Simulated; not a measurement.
By hand: energy of one form of AlNi over another

Subject: the energy of one form of AlNi over another. The value is E(A) − E(B), in meV per atom.

A: AlNi (Fd-3m), 4 atoms in the cell; this is a structure built by hand that this text hasn't matched to a measured one; spin state with PBE: no moments.
```yaml
crystal:
  lattice:
    - [0.00000, 2.92385, 2.92385]
    - [2.92385, 0.00000, 2.92385]
    - [2.92385, 2.92385, 0.00000]
  atoms:
    - { symbol: Ni, position: [0.75000, 0.75000, 0.75000] }
    - { symbol: Ni, position: [0.50000, 0.50000, 0.50000] }
    - { symbol: Al, position: [0.25000, 0.25000, 0.25000] }
    - { symbol: Al, position: [0.00000, 0.00000, 0.00000] }
```

B: AlNi (CsCl type, Pm-3m), 2 atoms in the cell; spin state with PBE: no moments. Conventional cell: a = b = c = 2.893 Å, α = β = γ = 90.00°.

Setting: static, neutral cells (PAW) whose structures rest at the PBE level. The program runs with its PAW set soft_1. Other levels take these structures. The lattices are those relaxed with PBE, so at other levels the solids can be strained, which adds to the spread. A dispersion term (D3(BJ), or D4 for r2SCAN) was computed beside these levels and is taken off wherever the name lacks it. No phonons were computed, so the higher form may be unstable once its symmetry is let go.

Total energies of the cells in eV, at zero smearing width. They compare only within one column; the weights balance every element.

```json
[
 {"cell": "A: AlNi (Fd-3m)", "atoms": "4", "weight": "+1", "PBE": "-12755.79785", "r2SCAN+D4": "-12773.31747"},
 {"cell": "B: AlNi (CsCl type)", "atoms": "2", "weight": "−2", "PBE": "-6378.53822", "r2SCAN+D4": "-6387.34348"}
]
```

PBE: (-12755.79785) − 2 × (-6378.53822) = 1.279 eV; dividing by 4 atoms gives 320 meV/atom.

r2SCAN+D4: (-12773.31747) − 2 × (-6387.34348) = 1.369 eV; dividing by 4 atoms gives 342 meV/atom.

What follows from the PBE value: Against the thermal energy at 300 K, k_BT = 25.9 meV, the difference of 319.6 meV per atom is 12 k_BT. To turn the order at 1000 K, where k_BT = 86.2 meV, the higher one would need 3.7 k_B per atom more entropy.
